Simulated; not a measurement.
Bader charge (e) of the atoms of the slab's upper half, from the top down, for a constructed model of the (100) surface of fcc Pd, a pseudomorphic layer of Co in the host's stacking (bottom of the slab: a bare face, its two planes held).

Level of theory: PBE (plane waves to 420 eV, PAW).

Set-up: 7 atoms, 11.8 Å thick at the start; mesh 13x13x1; 0.1 eV smearing; dipole correction on; 2 atoms held, the rest relaxed; start symmetry kept, larger cells not searched; spin-polarised, ending with about 2.7 μB a cell; orders that need a larger cell were not tried, no spin-orbit, no U. It is one candidate, not shown to be the stable structure of the face.

Problem. The atoms and their depths (Å) are Co7 0.00, Pd6 1.62, Pd5 3.66, Pd4 5.65. Give the Bader charge (e) of each.

Solution. Co7 0.24, Pd6 -0.21, Pd5 -0.03, Pd4 0.00.
